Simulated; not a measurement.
## Response to strain in PbClF

Base system: PbClF (space group P4/nmm, No. 129; a = 4.068 Å, c = 7.193 Å). Axes: x, y, z lie along a, b, c of the conventional cell.

Strains are applied to the cell and any free atomic positions relax; under stress the whole cell relaxes.

The values are results of PBEsol, no spin-orbit coupling, not measurements.

Notes on the quantities. energy relative to the base: free energy F.

```json
[
 {"variant": "base", "electron mass": "0.31 mₑ along k, 0.50 mₑ across (at Z)", "energy relative to the base": "0 meV/atom", "band gap": "3.35 eV", "gap character": "indirect, Z–R (80 % along) → Z"},
 {"variant": "isotropic strain +0.53 %", "electron mass": "0.32 mₑ along k, 0.51 mₑ across (at Z)", "energy relative to the base": "+0.9 meV/atom", "band gap": "3.33 eV", "gap character": "–"},
 {"variant": "uniaxial strain ε_yy = +3.26 %", "electron mass": "0.32 mₑ along k, 0.52 mₑ across (at Z)", "energy relative to the base": "+5.4 meV/atom", "band gap": "3.31 eV", "gap character": "direct at Z"},
 {"variant": "uniaxial stress, 1 GPa tension along z", "electron mass": "0.35 mₑ along k, 0.49 mₑ across (at Z)", "energy relative to the base": "+1.9 meV/atom", "band gap": "3.26 eV", "gap character": "indirect, Z–R (80 % along) → Z"},
 {"variant": "uniaxial stress, 1 GPa compression along x", "electron mass": "0.32 mₑ along k, 0.50 mₑ across (at Z)", "energy relative to the base": "+1.1 meV/atom", "band gap": "3.29 eV", "gap character": "indirect, T–Z (22 % along) → Z"}
]
```

Spin-orbit coupling, missing from the scalar runs, can matter with Pb. Effective masses come from finite differences of ±0.01 Å⁻¹. Along k means along the line from Γ to the band edge. Beyond what the load breaks, stability against distortions was not tested. Labels are those of the standard path for the cell's own space group.
